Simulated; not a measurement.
Planar faults of Be

In-plane lattice held at the perfect crystal's; energies per fault against the perfect crystal. Materials are held in the type named, stable or not.

All values below come from PBE (plane waves to 420 eV, PAW). Spin–orbit coupling is left out.

```
fault                  layers in the cell  energy (mJ/m²)  excess height (Å)
---------------------  ------------------  --------------  -----------------
extrinsic fault in 3C                  10            -780              -0.13
E fault in 2H                          11             795              +0.11
I1 fault in 2H                         12             230              +0.03
I2 fault in 2H                         14             510              +0.07
intrinsic fault in 3C                   8            -700              -0.11
twin boundary in 3C                    12            -410              -0.07
```
